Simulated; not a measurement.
**AlAs, thickness series**

Base system: AlAs in the wurtzite structure (space group P6_3mc, No. 186; a = 4.041 Å, c = 6.644 Å; a model cell, its experimental status unchecked). Axes: x lies along a and z along c of the hexagonal cell.

Free-standing slabs (4 atom(s) a layer) normal to the y axis with 15 Å of vacuum; in-plane cell held at bulk.

Computed with PBE, spin-orbit coupling left out.

Notes on the quantities. excess energy per area of both faces: slab less bulk energy over the cell's area: twice a surface energy.

```tsv
change	change of the spacing d12 from its bulk value of 1.167 Å	smallest direct gap	excess energy per area of both faces	band gap
base	–	1.70 eV	–	1.70 eV
1 layer	–	–	–	2.40 eV
2 layers	___	___	___	___
3 layers	-18.4 %	1.67 eV	1.24 J/m²	1.57 eV
4 layers	-18.2 %	1.62 eV	1.24 J/m²	1.49 eV
```

Q: Fill in the withheld entries from the trend.

A: 
- 2 layers, change of the spacing d12 from its bulk value of 1.167 Å: -18.8 %
- 2 layers, smallest direct gap: 1.71 eV
- 2 layers, excess energy per area of both faces: 1.22 J/m²
- 2 layers, band gap: 1.63 eV

Slab and bulk use different k-meshes, which limits the precision of the excess energy. Stability against distortions was not tested. This is not the structure that AlAs has at room temperature and ambient pressure.
